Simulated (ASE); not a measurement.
TiB2 (AlB2 type), cell Ti36B72, started from the crystal [in the run: it stayed crystalline; mean temperature 299 K (target 300 K)]; MD at a mean temperature of 299 K and a mean pressure of 0.1 GPa, 1.7 ps sampled (in preparation the cell's angles were held).

Nuclei are classical, so zero-point motion is missing.

### Question
What is the computed density; B-B-B angle (the machine-learned potential CHGNet 0.3.0 run with ASE)?

### Answer

* **density**: 4.45 g/cm³
* **B-B-B angle**: mean 120°, spread 4°
